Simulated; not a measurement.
Start of a relaxation of BeO (wurtzite start, 32-atom cell) (held in this type by symmetry, stable or not):

```yaml
crystal:
  lattice:
    - [0.00000, -4.66663, -4.37602]
    - [0.00000, 4.66663, -4.37602]
    - [5.38856, 0.00000, 4.37602]
  atoms:
    - { symbol: Be, position: [0.66702, 0.33369, 0.50000] }
    - { symbol: Be, position: [0.29202, 0.45869, 0.25000] }
    - { symbol: Be, position: [0.79202, 0.95869, 0.25000] }
    - { symbol: Be, position: [0.41702, 0.08369, 0.00000] }
    - { symbol: Be, position: [0.54202, 0.70869, 0.75000] }
    - { symbol: Be, position: [0.04202, 0.20869, 0.75000] }
    - { symbol: Be, position: [0.16702, 0.83369, 0.50000] }
    - { symbol: Be, position: [0.91702, 0.58369, 0.00000] }
    - { symbol: Be, position: [0.20869, 0.04202, 0.25000] }
    - { symbol: Be, position: [0.83369, 0.16702, 0.00000] }
    - { symbol: Be, position: [0.33369, 0.66702, 0.00000] }
    - { symbol: Be, position: [0.95869, 0.79202, 0.75000] }
    - { symbol: Be, position: [0.08369, 0.41702, 0.50000] }
    - { symbol: Be, position: [0.58369, 0.91702, 0.50000] }
    - { symbol: Be, position: [0.70869, 0.54202, 0.25000] }
    - { symbol: Be, position: [0.45869, 0.29202, 0.75000] }
    - { symbol: O, position: [0.47631, 0.14298, 0.50000] }
    - { symbol: O, position: [0.10131, 0.26798, 0.25000] }
    - { symbol: O, position: [0.60131, 0.76798, 0.25000] }
    - { symbol: O, position: [0.22631, 0.89298, 0.00000] }
    - { symbol: O, position: [0.35131, 0.51798, 0.75000] }
    - { symbol: O, position: [0.85131, 0.01798, 0.75000] }
    - { symbol: O, position: [0.97631, 0.64298, 0.50000] }
    - { symbol: O, position: [0.72631, 0.39298, 0.00000] }
    - { symbol: O, position: [0.51798, 0.35131, 0.25000] }
    - { symbol: O, position: [0.14298, 0.47631, 0.00000] }
    - { symbol: O, position: [0.64298, 0.97631, 0.00000] }
    - { symbol: O, position: [0.26798, 0.10131, 0.75000] }
    - { symbol: O, position: [0.39298, 0.72631, 0.50000] }
    - { symbol: O, position: [0.89298, 0.22631, 0.50000] }
    - { symbol: O, position: [0.01798, 0.85131, 0.25000] }
    - { symbol: O, position: [0.76798, 0.60131, 0.75000] }
```

Computed with PBE (plane waves to 420 eV, PAW). No spin–orbit coupling. Its k-point mesh 4×4×4, Fermi–Dirac width 0.01 eV.

Held fixed: nothing of the cell; free forces relaxed under 0.03 eV/Å.

Q: What does it relax into, and how much energy is released?

A: The energy falls by 0.075 eV, and the end has space group P6_3mc, which the start had and the run cannot lower.

```yaml
crystal:
  lattice:
    - [0.00000, -4.69691, -4.40446]
    - [0.00000, 4.69691, -4.40446]
    - [5.42352, 0.00000, 4.40446]
  atoms:
    - { symbol: Be, position: [0.66611, 0.33278, 0.50000] }
    - { symbol: Be, position: [0.29111, 0.45778, 0.25000] }
    - { symbol: Be, position: [0.79111, 0.95778, 0.25000] }
    - { symbol: Be, position: [0.41611, 0.08278, 0.00000] }
    - { symbol: Be, position: [0.54111, 0.70778, 0.75000] }
    - { symbol: Be, position: [0.04111, 0.20778, 0.75000] }
    - { symbol: Be, position: [0.16611, 0.83278, 0.50000] }
    - { symbol: Be, position: [0.91611, 0.58278, 0.00000] }
    - { symbol: Be, position: [0.20778, 0.04111, 0.25000] }
    - { symbol: Be, position: [0.83278, 0.16611, 0.00000] }
    - { symbol: Be, position: [0.33278, 0.66611, 0.00000] }
    - { symbol: Be, position: [0.95778, 0.79111, 0.75000] }
    - { symbol: Be, position: [0.08278, 0.41611, 0.50000] }
    - { symbol: Be, position: [0.58278, 0.91611, 0.50000] }
    - { symbol: Be, position: [0.70778, 0.54111, 0.25000] }
    - { symbol: Be, position: [0.45778, 0.29111, 0.75000] }
    - { symbol: O, position: [0.47722, 0.14389, 0.50000] }
    - { symbol: O, position: [0.10222, 0.26889, 0.25000] }
    - { symbol: O, position: [0.60222, 0.76889, 0.25000] }
    - { symbol: O, position: [0.22722, 0.89389, 0.00000] }
    - { symbol: O, position: [0.35222, 0.51889, 0.75000] }
    - { symbol: O, position: [0.85222, 0.01889, 0.75000] }
    - { symbol: O, position: [0.97722, 0.64389, 0.50000] }
    - { symbol: O, position: [0.72722, 0.39389, 0.00000] }
    - { symbol: O, position: [0.51889, 0.35222, 0.25000] }
    - { symbol: O, position: [0.14389, 0.47722, 0.00000] }
    - { symbol: O, position: [0.64389, 0.97722, 0.00000] }
    - { symbol: O, position: [0.26889, 0.10222, 0.75000] }
    - { symbol: O, position: [0.39389, 0.72722, 0.50000] }
    - { symbol: O, position: [0.89389, 0.22722, 0.50000] }
    - { symbol: O, position: [0.01889, 0.85222, 0.25000] }
    - { symbol: O, position: [0.76889, 0.60222, 0.75000] }
```
